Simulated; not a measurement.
Here is the system:

End structure of the (001) surface of zinc-blende InP, β2(2x4): two P dimers on top, one in the trench (bottom of the slab: anion dimers, one H a dimer):

```yaml
crystal:
  lattice:
    - [8.42871, 0.00000, 0.00000]
    - [0.00000, 16.85743, 0.00000]
    - [0.00000, 0.00000, 29.00000]
  atoms:
    - { symbol: P, position: [0.99994, 0.06617, 0.32448] }
    - { symbol: P, position: [0.99999, 0.19900, 0.31408] }
    - { symbol: P, position: [0.99990, 0.56597, 0.32431] }
    - { symbol: P, position: [0.99996, 0.69891, 0.31390] }
    - { symbol: P, position: [0.50014, 0.06587, 0.32488] }
    - { symbol: P, position: [0.50009, 0.19889, 0.31451] }
    - { symbol: P, position: [0.50017, 0.56584, 0.32468] }
    - { symbol: P, position: [0.50014, 0.69883, 0.31425] }
    - { symbol: In, position: [0.24922, 0.00523, 0.36793] }
    - { symbol: In, position: [0.24928, 0.24147, 0.36375] }
    - { symbol: In, position: [0.24955, 0.50551, 0.36790] }
    - { symbol: In, position: [0.24962, 0.74103, 0.36360] }
    - { symbol: In, position: [0.75088, 0.00515, 0.36820] }
    - { symbol: In, position: [0.75082, 0.24154, 0.36404] }
    - { symbol: In, position: [0.75051, 0.50534, 0.36819] }
    - { symbol: In, position: [0.75047, 0.74128, 0.36397] }
    - { symbol: P, position: [0.25000, 0.12500, 0.41913] }
    - { symbol: P, position: [0.25000, 0.37500, 0.41913] }
    - { symbol: P, position: [0.25000, 0.62500, 0.41913] }
    - { symbol: P, position: [0.25000, 0.87500, 0.41913] }
    - { symbol: P, position: [0.75000, 0.12500, 0.41913] }
    - { symbol: P, position: [0.75000, 0.37500, 0.41913] }
    - { symbol: P, position: [0.75000, 0.62500, 0.41913] }
    - { symbol: P, position: [0.75000, 0.87500, 0.41913] }
    - { symbol: In, position: [0.00000, 0.12500, 0.47051] }
    - { symbol: In, position: [0.00000, 0.37500, 0.47051] }
    - { symbol: In, position: [0.00000, 0.62500, 0.47051] }
    - { symbol: In, position: [0.00000, 0.87500, 0.47051] }
    - { symbol: In, position: [0.50000, 0.12500, 0.47051] }
    - { symbol: In, position: [0.50000, 0.37500, 0.47051] }
    - { symbol: In, position: [0.50000, 0.62500, 0.47051] }
    - { symbol: In, position: [0.50000, 0.87500, 0.47051] }
    - { symbol: P, position: [0.99296, 0.99975, 0.52182] }
    - { symbol: P, position: [0.99305, 0.25038, 0.52151] }
    - { symbol: P, position: [0.99795, 0.50219, 0.52544] }
    - { symbol: P, position: [0.99794, 0.74804, 0.52501] }
    - { symbol: P, position: [0.50652, 0.99976, 0.52172] }
    - { symbol: P, position: [0.50643, 0.25035, 0.52140] }
    - { symbol: P, position: [0.50478, 0.49777, 0.51933] }
    - { symbol: P, position: [0.50480, 0.75227, 0.51899] }
    - { symbol: In, position: [0.24977, 0.99693, 0.56866] }
    - { symbol: In, position: [0.24979, 0.25351, 0.56866] }
    - { symbol: In, position: [0.26310, 0.51508, 0.57166] }
    - { symbol: In, position: [0.26310, 0.73551, 0.57158] }
    - { symbol: In, position: [0.74964, 0.00279, 0.57654] }
    - { symbol: In, position: [0.74963, 0.24765, 0.57652] }
    - { symbol: In, position: [0.73865, 0.50967, 0.57608] }
    - { symbol: In, position: [0.73861, 0.74095, 0.57603] }
    - { symbol: P, position: [0.24975, 0.12527, 0.61520] }
    - { symbol: P, position: [0.25007, 0.38252, 0.61814] }
    - { symbol: P, position: [0.36615, 0.62546, 0.62697] }
    - { symbol: P, position: [0.25002, 0.86776, 0.61813] }
    - { symbol: P, position: [0.74971, 0.12526, 0.63295] }
    - { symbol: P, position: [0.74919, 0.37492, 0.62931] }
    - { symbol: P, position: [0.63311, 0.62546, 0.62801] }
    - { symbol: P, position: [0.74922, 0.87538, 0.62931] }
    - { symbol: In, position: [0.03024, 0.12535, 0.67680] }
    - { symbol: In, position: [0.01671, 0.33859, 0.66762] }
    - { symbol: In, position: [0.01668, 0.91145, 0.66761] }
    - { symbol: In, position: [0.46920, 0.12534, 0.67683] }
    - { symbol: In, position: [0.48233, 0.33862, 0.66790] }
    - { symbol: In, position: [0.48234, 0.91131, 0.66789] }
    - { symbol: P, position: [0.11717, 0.00397, 0.72984] }
    - { symbol: P, position: [0.11721, 0.24643, 0.73006] }
    - { symbol: P, position: [0.38210, 0.00409, 0.72990] }
    - { symbol: P, position: [0.38200, 0.24627, 0.73013] }
    - { symbol: H, position: [0.00079, 0.03962, 0.27785] }
    - { symbol: H, position: [0.00123, 0.53953, 0.27766] }
    - { symbol: H, position: [0.49926, 0.03964, 0.27818] }
    - { symbol: H, position: [0.49893, 0.53946, 0.27802] }
```

Slab: 70 atoms, 12.9 Å thick at the start with caps and adatoms (thin: gaps and levels are the slab's own); k 2x1x1, smearing 0.025 eV, dipole-corrected; single point; no symmetry held, on the structure that PBE left; no spin, no spin-orbit, no U.

### Question
What is the computed highest filled level below the top vacuum level (HSE06, at the PBE geometry run with an electronic-structure code)?

### Answer
5.53 eV

### Question
What gap of the slab on its k-mesh does HSE06, at the PBE geometry give?

### Answer
1.13 eV
